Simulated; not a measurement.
A structure of blue-P on blue-P on blue-P on blue-P (facing P atop P, which symmetry holds and which is mostly a maximum against sliding; blue-P a predicted or substrate-bound sheet, here free) off equilibrium:

```
CELL_PARAMETERS angstrom
      3.25388     0.00000     0.00000
     -1.62694     2.81794     0.00000
      0.00000     0.00000    33.01000
ATOMIC_POSITIONS crystal
  P  0.33333 0.66667 0.27264
  P  0.66667 0.33333 0.31021
  P  0.66667 0.33333 0.41169
  P  0.33333 0.66667 0.44926
  P  0.33333 0.66667 0.55074
  P  0.66667 0.33333 0.58831
  P  0.66667 0.33333 0.68979
  P  0.33333 0.66667 0.72736
```

These are PBE+D3(BJ) (plane waves to 420 eV, PAW) values and carry that method's errors. Spin–orbit coupling is left out. Its k-point mesh 12×12×1, Fermi–Dirac width 0.01 eV. A dipole correction is on.

Q: What forces act on the atoms (eV/Å, in the order given)?

A: 
| atom | Fx | Fy | Fz |
|---|---|---|---|
| P1 | 0.000 | 0.000 | -0.156 |
| P2 | 0.000 | 0.000 | -0.171 |
| P3 | 0.000 | 0.000 | 0.122 |
| P4 | 0.000 | 0.000 | -0.112 |
| P5 | 0.000 | 0.000 | 0.112 |
| P6 | 0.000 | 0.000 | -0.122 |
| P7 | 0.000 | 0.000 | 0.171 |
| P8 | 0.000 | 0.000 | 0.156 |
